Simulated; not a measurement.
**Phonons of CsCdF3 in the cubic perovskite structure at temperature**

Method: the stochastic self-consistent harmonic approximation in a 2×2×2 supercell, PBEsol. The cell was generated from a structure type, relaxed within its symmetry, and need not be the phase found at ambient conditions. The cell is fixed at its relaxed static size. Melting and transitions to other phases are not modelled. Frequencies in cm⁻¹ at q = (0.00, 0.00, 0.00) (fractions of the primitive reciprocal vectors), each column in ascending order, rows equal in every column written once; i marks an imaginary mode. The auxiliary (Gaussian) frequencies are positive by construction; the free-energy Hessian decides stability. At Γ the LO-TO splitting is left out.

```csv
harmonic,Gaussian 300 K,Hessian 300 K,Gaussian 600 K,Hessian 600 K
77,83,81,86,83
117,131,126,140,131
137,148,144,156,148
368,370,359,372,352
```

The pressure at 300 K in this cell is 0.94 ± 0.01 GPa and the pressure at 600 K in this cell is 1.70 ± 0.02 GPa. The pressure near 300 K by path-integral sampling of the fitted surface is 0.94 GPa and the pressure near 600 K by path-integral sampling of the fitted surface comes out as 1.74 GPa. The static pressure is 0.00 GPa.

Over all wave vectors of the supercell the softest harmonic mode is 56 cm⁻¹ at q = (0.00, 0.00, 0.50); the softest of the Hessian is 58 cm⁻¹ at q = (0.00, 0.00, 0.50) at 300 K (error under 1; the run's verdict: stable), 59 cm⁻¹ at q = (0.00, 0.00, 0.50) at 600 K (error under 1; the run's verdict: stable).
